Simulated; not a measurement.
# PbF2: strain along the normal

PbF2 (fluorite, Fm-3m, 17.103 Å³/atom at rest) under an equal strain ε in the (001) plane with the normal axis free, as in a coherent film. PBEsol in a plane-wave DFT program (PAW, default set), 420 eV, 10×10×10 Γ-centred mesh, Fermi-Dirac smearing 0.05 eV; ions are relaxed within the symmetry of each cell.

Here s stands for strain and y for normal strain.

| strain (%) | normal strain (%) |
|---|---|
| -1.50 | 1.58 |
| -1.00 | 1.04 |
| -0.50 | 0.51 |
| 0.00 | 0.00 |
| 0.50 | -0.52 |
| 1.00 | -1.02 |
| 1.50 | -1.52 |
| 3.00 | ? |

Fit y against s with a straight line, and predict the withheld value at s = 3.00.

Means: s 0, y 0.010. About the means, the sum of products is -7.2250 and the sum of squares of s is 7.0000; the slope is their ratio. Least squares gives y = 0.010 - 1.0321·s. Residuals (row less fit): 0.022, -0.002, -0.016, -0.010, -0.014, 0.002, 0.018; standard error 0.017 (degrees of freedom: 5). The slope, -1.03 ± 0.01, is the elastic response of the normal axis, −2C12/C11 for this plane. At the withheld row, y = 0.010 - 1.0321 × 3.0 = -3.086%. The calculation gives -2.94%, 0.146% above the prediction (3.2 % of the range of y, the withheld value included). The row lies outside the fitted rows, so this is an extrapolation. From the scatter of the fitted rows alone, a prediction at this place has a standard error of 0.026%, so the miss is 5.6 times that.

One order more, fitted to all 13 runs of the series, follows each within 0.01, so the miss is the next term of a smooth law. PbF2 is here the β form. Rows are the converged runs of the series near zero and its far end; series whose fitted rows scatter by over a few per cent of the range, as at a crossing or softening among them, aren't shown in this form. Most that stay on the fit to the last digits aren't either.
